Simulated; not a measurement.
## Point defects in KNbO3

Base system: a 10-atom supercell of KNbO3 in the cubic perovskite structure (space group Pm-3m, No. 221; a = 4.027 Å) at its relaxed geometry.

One neutral defect a cell, atoms relaxed at fixed cell.

The values are results of plane-wave PAW DFT at the PBE level (unnamed code 420 eV), without spin-orbit coupling, earlier PAW set, not measurements.

| variant | pressure | largest displacement of a host atom from its site in the perfect cell |
|---|---|---|
| perfect supercell | 0.0 GPa | – |
| Nb vacancy | 5.3 GPa | ___ |
| Y on a Nb site | 22.6 GPa | ___ |
| O on a K site (antisite) | 0.8 GPa | 0.21 Å |
| K vacancy | ___ | ___ |

Question: Some entries are withheld; estimate them.

Answer: 
- Nb vacancy, largest displacement of a host atom from its site in the perfect cell: 0.07 Å
- Y on a Nb site, largest displacement of a host atom from its site in the perfect cell: 0.47 Å
- K vacancy, pressure: -1.8 GPa
- K vacancy, largest displacement of a host atom from its site in the perfect cell: 0.17 Å

The perfect cell was run without spin polarisation, the defect cells with it. The cell is small, so the values are those of an ordered compound at a high defect concentration; dilute-limit values will differ. A case with no gap was solved on a k-mesh chosen for an insulator, which is coarse for it. Many cubic perovskites are stable only at high temperature; the perfect cell was held cubic, without tilts or polar distortions. The defect cells started from slightly shifted atoms and were free to distort, so part of their displacements and pressures can come from the host's own instability rather than from the defect. This is not the structure that KNbO3 has at room temperature and ambient pressure.
